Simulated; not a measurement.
Effect of biaxial strain +1.57 %, plane normal [001], relaxed out of plane on HfO2

Consider HfO₂ in the fluorite structure (space group Fm-3m, No. 225; a = 5.058 Å). Axes: x, y, z lie along the cube axes.

It is then changed as follows: tensile biaxial strain of 1.57 % in the plane normal to [001], as in epitaxy on a mismatched substrate; the out-of-plane cell vector relaxes, while symmetry holds the atoms at their fluorite-like sites.

All numbers come from r2SCAN (PAW, spin-orbit coupling left out). Γ-centred 11×11×11 mesh, Fermi–Dirac width 0.05 eV.

Space group: I4/mmm (No. 139) (base Fm-3m (No. 225))
Shortest interatomic distance: 2.210 Å (base 2.190 Å)
Energy relative to the base (free energy F): +11 meV/atom
Pressure (mean of the normal stresses, compression positive): -6.62 GPa (base 0.00 GPa)
Band gap: 4.07 eV (base 4.30 eV)
Gap character: indirect, from M to X, though nearly degenerate with the direct gap at M (4.07 eV too)
Electron mass: 1.2 mₑ along k, 0.76 mₑ across (at X) (base 1.1 mₑ along k, 0.76 mₑ across (at X))
Hole mass: 0.29 mₑ along k, 2.8 mₑ across (at M) (base 0.28 mₑ along k, 2.9 mₑ across (at X))
Out-of-plane strain: -0.53 %
Ratio −ε⊥/ε∥: 0.34
Mean in-plane stress (compression positive): -9.9 GPa

Cost of the whole job for the changed cell (relaxation, final SCF and bands): very roughly 50 core-seconds.

Spin-orbit coupling, missing from the scalar runs, can matter with Hf. Effective masses come from finite differences of ±0.01 Å⁻¹. Along k means along the line from Γ to the band edge. Cubic HfO2 is known to be unstable to oxygen shifts towards the tetragonal phase, which the symmetry kept here rules out. This is not the structure that HfO2 has at room temperature and ambient pressure. Labels are those of the standard path for the cell's own space group.
